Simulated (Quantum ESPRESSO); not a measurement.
Output of a Quantum ESPRESSO run (abridged):

```
     G-vector sticks info
     --------------------
     sticks:   dense  smooth     PW     G-vecs:    dense   smooth      PW
     Sum        1205     597    203                30763    10873    2157

     bravais-lattice index     =           11
     lattice parameter (alat)  =       5.3578  a.u.
     unit-cell volume          =     318.5268 (a.u.)^3
     number of atoms/cell      =            3
     number of atomic types    =            2
     number of electrons       =        45.00
     number of Kohn-Sham states=           28
     kinetic-energy cutoff     =      40.0000  Ry
     charge density cutoff     =     320.0000  Ry
     scf convergence threshold =      1.0E-09
     mixing beta               =       0.7000
     number of iterations used =            8  plain     mixing
     Exchange-correlation= SLA  PW   PSX  PSC
                           (   1   4  10   8   0   0   0)

     crystal axes: (cart. coord. in units of alat)
               a(1) = (   0.500000   0.695637   1.488579 )
               a(2) = (  -0.500000   0.695637   1.488579 )
               a(3) = (  -0.500000  -0.695637   1.488579 )

     reciprocal axes: (cart. coord. in units 2 pi/alat)
               b(1) = (  1.000000  0.000000  0.335891 )
               b(2) = ( -1.000000  0.718766  0.000000 )
               b(3) = (  0.000000 -0.718766  0.335891 )

     ./nb_pbesol_v1.uspp.F.UPF
     Pseudo is Ultrasoft + core correction, Zval = 13.0
     Using radial grid of  887 points,  6 beta functions with:
     Q(r) pseudized with  6 coefficients,  rinner =    1.000   1.000   1.000
                                                       1.000   1.000

     ./pd_pbesol_v1.4.uspp.F.UPF
     Pseudo is Ultrasoft + core correction, Zval = 16.0
     Using radial grid of  887 points,  6 beta functions with:
     Q(r) pseudized with  8 coefficients,  rinner =    1.130   1.130   1.130
                                                       1.130   1.130

     atomic species   valence    mass     pseudopotential
     Nb               13.00    92.90640     Nb( 1.00)
     Pd               16.00   106.42000     Pd( 1.00)

      8 Sym. Ops., with inversion, found

   Cartesian axes

     site n.     atom                  positions (alat units)
         1        Nb     tau(   1) = (   0.0000000   0.0000000   0.0000000  )
         2        Pd     tau(   2) = (   0.0000000   0.0000000   1.9845145  )
         3        Pd     tau(   3) = (   0.0000000   0.0000000   0.9926443  )

     number of k points=   125  Gaussian smearing, width (Ry)=  0.0073

     Number of k-points >= 100: set verbosity='high' to print them.

     Dense  grid:    30763 G-vectors     FFT dimensions: (  54,  54,  54)

     Smooth grid:    10873 G-vectors     FFT dimensions: (  40,  40,  40)

     Initial potential from superposition of free atoms

     starting charge      43.9975, renormalised to      45.0000

     negative rho (up, down):  1.505E-01 0.000E+00

     Self-consistent Calculation

     iteration #  1     ecut=    40.00 Ry     beta= 0.70
     Davidson diagonalization with overlap
     ethr =  1.00E-02,  avg # of iterations =  2.0

     negative rho (up, down):  1.499E-01 0.000E+00

     total energy              =    -512.62575715 Ry
     estimated scf accuracy    <       4.40232191 Ry

     iteration #  2     ecut=    40.00 Ry     beta= 0.70
     Davidson diagonalization with overlap
     ethr =  9.78E-03,  avg # of iterations =  2.4

     negative rho (up, down):  1.544E-01 0.000E+00

     total energy              =    -513.98015353 Ry
     estimated scf accuracy    <      13.67196831 Ry

     iteration #  3     ecut=    40.00 Ry     beta= 0.70
     Davidson diagonalization with overlap
     ethr =  9.78E-03,  avg # of iterations =  2.5

     negative rho (up, down):  1.547E-01 0.000E+00

     total energy              =    -515.17932183 Ry
     estimated scf accuracy    <       0.53926206 Ry

   [... 6 blocks of this kind left out ...]

     iteration # 10     ecut=    40.00 Ry     beta= 0.70
     Davidson diagonalization with overlap
     ethr =  4.36E-10,  avg # of iterations =  2.7

     negative rho (up, down):  1.552E-01 0.000E+00

     total energy              =    -515.30637828 Ry
     estimated scf accuracy    <          4.5E-09 Ry

     iteration # 11     ecut=    40.00 Ry     beta= 0.70
     Davidson diagonalization with overlap
     ethr =  9.89E-12,  avg # of iterations =  2.1

     negative rho (up, down):  1.552E-01 0.000E+00

     End of self-consistent calculation

     Number of k-points >= 100: set verbosity='high' to print the bands.

     the Fermi energy is    18.9806 ev

!    total energy              =    -515.30637828 Ry
     estimated scf accuracy    <          8.4E-10 Ry
     smearing contrib. (-TS)   =      -0.00063397 Ry
     internal energy E=F+TS    =    -515.30574431 Ry

     The total energy is F=E-TS. E is the sum of the following terms:
     one-electron contribution =    -110.84878229 Ry
     hartree contribution      =      89.55166165 Ry
     xc contribution           =     -80.53802137 Ry
     ewald contribution        =    -413.47060229 Ry

     convergence has been achieved in  11 iterations

     negative rho (up, down):  1.552E-01 0.000E+00

     Forces acting on atoms (cartesian axes, Ry/au):

     atom    1 type  1   force =     0.00000000    0.00000000    0.00000000
     atom    2 type  2   force =     0.00000000    0.00000000   -0.00375474
     atom    3 type  2   force =     0.00000000    0.00000000    0.00375474

     Total force =     0.005310     Total SCF correction =     0.000046

     negative rho (up, down):  1.552E-01 0.000E+00
          total   stress  (Ry/bohr**3)                   (kbar)     P=      -61.19
  -0.00036516   0.00000000   0.00000000          -53.72        0.00        0.00
   0.00000000  -0.00043743  -0.00000000            0.00      -64.35       -0.00
   0.00000000   0.00000000  -0.00044526            0.00        0.00      -65.50

   JOB DONE.
```

**Question.** What input produced this log?

**Answer.** Other spellings and defaults could give the same log, and not every line can be read from it. The input that was run (DFT, PBEsol, plane waves, GBRV 1.5 ultrasoft (PBESOL) pseudopotentials):

```fortran
&CONTROL
  calculation = 'scf'
  outdir = './tmp/'
  pseudo_dir = './'
  tprnfor = .true.
  tstress = .true.
/
&SYSTEM
  ibrav = 11
  celldm(1) = 5.35780820
  celldm(2) = 1.3912733711
  celldm(3) = 2.9771588196
  nat = 3
  ntyp = 2
  ecutwfc = 40
  ecutrho = 320
  occupations = 'smearing'
  smearing = 'gauss'
  degauss = 0.0073499
/
&ELECTRONS
  conv_thr = 1.0d-9
/
ATOMIC_SPECIES
Nb    92.9064  nb_pbesol_v1.uspp.F.UPF
Pd   106.4200  pd_pbesol_v1.4.uspp.F.UPF
ATOMIC_POSITIONS {crystal}
Nb    0.00000000    0.00000000    0.00000000
Pd    0.66658000    0.00000000    0.66658000
Pd    0.33342000    0.00000000    0.33342000
K_POINTS {automatic}
9 9 9  0 0 0
```

The starting cell comes from a database of computed structures (which also holds hypothetical and non-ambient phases and stackings), without a prior relaxation at this level. Spin polarisation is off. With a pressure of about -6 GPa the cell is away from its equilibrium volume at this level.
